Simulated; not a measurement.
**Contacts of MoSi2**

Plane-wave PAW runs of the program at PBE, 420 eV, without spin–orbit coupling and spin-polarised for magnetic metals alone: periodic stacks cut from bulk faces, the metal strained to the host (the strain listed is the mean of two in-plane directions, which are -2.7 and +4.0% in (1) and -3.8 and +4.9% in (3)), one local minimum each, barriers from the potential line-up. PBE gaps are too small, so electron and hole barriers sum to less than measured.

```tsv
metal face	host face	atoms; faces of host | metal; metal's strain (%)
(1) MoSi2 (001)	AlN-wz (100)	76; AlN/AlN | Si/Si; +0.6
(2) MoSi2 (001)	Mg2Si (001)	36; Si/Si | Mo/Mo; -1.1
(3) MoSi2 (101)	C-dia (111)	90; C/C | Mo/Mo; +0.6
(4) MoSi2 (110)	C-dia (111)	54; C/C | MoSi/MoSi; -3.8
```

### Question
Estimate the barriers.

### Answer
```csv
metal face,host face,atoms; faces of host | metal; metal's strain (%),hole barrier (eV),electron barrier (eV)
(1) MoSi2 (001),AlN-wz (100),76; AlN/AlN | Si/Si; +0.6,1.96,2.07
(2) MoSi2 (001),Mg2Si (001),36; Si/Si | Mo/Mo; -1.1,0.06,0.15
(3) MoSi2 (101),C-dia (111),90; C/C | Mo/Mo; +0.6,1.03,3.10
(4) MoSi2 (110),C-dia (111),54; C/C | MoSi/MoSi; -3.8,0.45,3.67
```
